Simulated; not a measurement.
A calculation on CdIn2O4 (Fd-3m, No. 227, 14 atoms in the cell; start mp-19803) returned lattice constant a 9.247 Å, formation enthalpy -1.527 eV/atom.

Problem. Which level of theory produced these numbers?
A) r²SCAN-D4
B) PBE-D4
C) r²SCAN+rVV10
D) PBE

Solution. B, PBE-D4

The others give: PBE 9.316 Å, -1.433 eV/atom; r²SCAN+rVV10 9.172 Å, -1.746 eV/atom; r²SCAN-D4 9.179 Å, -1.740 eV/atom.

Unless a cell is named, each level is at its own relaxed cell (PBE 14.44, PBE-D4 14.12, r²SCAN-D4 13.81, r²SCAN+rVV10 13.78 Å³/atom).

Caveats: the relaxation could not lower the start's symmetry, so the cell can be a saddle point above a distorted one (PBE, r²SCAN+rVV10, r²SCAN-D4, PBE-D4). The program's density-functional and Hartree–Fock values are scalar-relativistic unless marked +SOC, with PAW data made under PBE.

A start named mp-… is a Materials Project structure, which need not be a measured phase.
